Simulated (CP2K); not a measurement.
Checking a run of CP2K on LiI (Fm-3m, 2 atoms in the cell). The aim is a self-consistent single point with DFT PBE, GPW, DZVP-MOLOPT-PBE-GTH basis, GTH-PBE potentials (POTENTIAL_UZH).

Cell that was meant: a = 4.2764 Å, b = 4.2764 Å, c = 4.2764 Å, α = 60.00°, β = 60.00°, γ = 60.00°.

Part of the input:

```
  &END DFT
  &SUBSYS
    &CELL
      A 8.08120800 0.00000000 0.00000000
      B 4.04060400 6.99853100 0.00000000
      C 4.04060400 2.33284400 6.59827900
      PERIODIC XYZ
    &END CELL
    &COORD
```

Output (repeated stretches shortened):

```
 GLOBAL| Method name                                                        CP2K
   [... lines left out ...]
                           10                10.000                        1.000

 Number of electrons:                                                         10
 Number of occupied orbitals:                                                  5
 Number of molecular orbitals:                                                 9

 Number of orbital functions:                                                 19
 Number of independent orbital functions:                                     19
 SCF WAVEFUNCTION OPTIMIZATION

  Step     Update method      Time    Convergence         Total energy    Change
     1 NoMix/Diag. 0.40E+00      -     0.70239155       -18.8144495425 -1.88E+01
     2 Broy./Diag. 0.40E+00      -     0.01446617       -18.4664440598  3.48E-01
     3 Broy./Diag. 0.40E+00      -     1.10109528       -18.8741541269 -4.08E-01
     4 Broy./Diag. 0.40E+00      -     1.10312680       -19.4703529342 -5.96E-01
     5 Broy./Diag. 0.40E+00      -     0.00778045       -18.4299148273  1.04E+00
     6 Broy./Diag. 0.40E+00      -     0.04773510       -18.5928541231 -1.63E-01
   [... 10 lines left out ...]
    17 Broy./Diag. 0.40E+00      -     0.00019333       -18.8867229265 -8.03E-04
    18 Broy./Diag. 0.40E+00      -     0.00001179       -18.8865057254  2.17E-04
    19 Broy./Diag. 0.40E+00      -     0.00000318       -18.8865159434 -1.02E-05
    20 Broy./Diag. 0.40E+00      -     0.00000091       -18.8865132006  2.74E-06
  *** SCF run converged in    20 steps ***

  Overlap energy of the core charge distribution:               0.00000000000000
  Self energy of the core charge distribution:                -31.03443456471202
  Core Hamiltonian energy:                                      5.44830149607091
  Hartree energy:                                              10.78657125073633
  Exchange-correlation energy:                                 -4.08695138273906

  Total energy:                                               -18.88651320064384

                     Mulliken Population Analysis

 #  Atom  Element  Kind  Atomic population                           Net charge
       1     Li       1          2.378027                              0.621973
   [... lines left out ...]
 STRESS|                        x                   y                   z
 STRESS|      x       -7.21505516986E+03   1.20614938949E+01   8.52883241292E+00
 STRESS|      y        1.20614938949E+01  -7.22898244857E+03   4.92417152916E+00
 STRESS|      z        8.52883241292E+00   4.92417152916E+00  -7.23246551984E+03
 STRESS| 1/3 Trace                                            -7.22550104609E+03
```

**Question.** Is this run sound? If not, what is wrong?

**Answer.** The run is not sound. The fault is this: cell typed in bohr and read as Angstrom. 1 bohr is 0.529 Å, so a mix-up scales every length by 1.89 or 0.529 and the volume by 6.75 or 0.148. To fix it, give the lengths in the unit that the key or card expects. The run converged in 20 iterations without an error; against the sound input the free energy goes up by 1.86 eV/atom, the pressure goes from 0.03 to -0.72 GPa and the gap on the mesh goes from 4.060 to 0.352 eV.

An input that runs soundly differs in these lines (not the only fix; some lines may just follow from the change or write a value another way):
```diff
-      A 8.08120800 0.00000000 0.00000000
-      B 4.04060400 6.99853100 0.00000000
-      C 4.04060400 2.33284400 6.59827900
+      A 4.27639100 0.00000000 0.00000000
+      B 2.13819500 3.70346300 0.00000000
+      C 2.13819500 1.23448800 3.49165900
```

With that input, the run converged in 8 iterations: free energy E − TS -517.6561 eV; top of the valence band (on the code's own zero) 1.35 eV; gap on the k-point mesh 4.06 eV; pressure 0.03 GPa (DFT PBE, GPW, DZVP-MOLOPT-PBE-GTH basis, GTH-PBE potentials (POTENTIAL_UZH)).

On the sound input: the starting cell comes from a database of computed structures (which also holds hypothetical and non-ambient phases and stackings), without a prior relaxation at this level. Its lattice was rescaled by a random factor within 2.5 % of one. Spin-orbit coupling is off. Values carry the incompleteness of an atom-centred basis.
